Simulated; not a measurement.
composition Si15P, cell Si60P4, first heated far above this temperature, then brought to it, which is well above silicon's melting point [in the run: it was liquid; mean temperature 2239 K (target 2340 K); density 2.38 g/cm³; one k-point, which a denser mesh shifts by 0.0 GPa in pressure and 0.08 eV/Å in forces]. The solute's share, one atom in sixteen, is far above doping levels in devices. Bonds are counted up to P-P 2.78 Å, P-Si 3.06 Å, Si-Si 3.46 Å.

Question: What distribution of Si-P-Si angles does PBE give?

Answer: mean 100°, standard deviation 32°.
| angle (°) | p (1/°) |
|---|---|
| 1.5 | 0.0000 |
| 4.5 | 0.0000 |
| 7.5 | 0.0000 |
| 10.5 | 0.0000 |
| 13.5 | 0.0000 |
| 16.5 | 0.0000 |
| 19.5 | 0.0000 |
| 22.5 | 0.0000 |
| 25.5 | 0.0000 |
| 28.5 | 0.0000 |
| 31.5 | 0.0000 |
| 34.5 | 0.0000 |
| 37.5 | 0.0000 |
| 40.5 | 0.0001 |
| 43.5 | 0.0009 |
| 46.5 | 0.0030 |
| 49.5 | 0.0065 |
| 52.5 | 0.0089 |
| 55.5 | 0.0107 |
| 58.5 | 0.0093 |
| 61.5 | 0.0093 |
| 64.5 | 0.0091 |
| 67.5 | 0.0088 |
| 70.5 | 0.0097 |
| 73.5 | 0.0094 |
| 76.5 | 0.0108 |
| 79.5 | 0.0096 |
| 82.5 | 0.0100 |
| 85.5 | 0.0113 |
| 88.5 | 0.0109 |
| 91.5 | 0.0096 |
| 94.5 | 0.0115 |
| 97.5 | 0.0107 |
| 100.5 | 0.0108 |
| 103.5 | 0.0107 |
| 106.5 | 0.0104 |
| 109.5 | 0.0104 |
| 112.5 | 0.0103 |
| 115.5 | 0.0091 |
| 118.5 | 0.0086 |
| 121.5 | 0.0085 |
| 124.5 | 0.0081 |
| 127.5 | 0.0086 |
| 130.5 | 0.0069 |
| 133.5 | 0.0073 |
| 136.5 | 0.0065 |
| 139.5 | 0.0061 |
| 142.5 | 0.0058 |
| 145.5 | 0.0053 |
| 148.5 | 0.0059 |
| 151.5 | 0.0050 |
| 154.5 | 0.0038 |
| 157.5 | 0.0040 |
| 160.5 | 0.0022 |
| 163.5 | 0.0030 |
| 166.5 | 0.0016 |
| 169.5 | 0.0016 |
| 172.5 | 0.0012 |
| 175.5 | 0.0010 |
| 178.5 | 0.0002 |
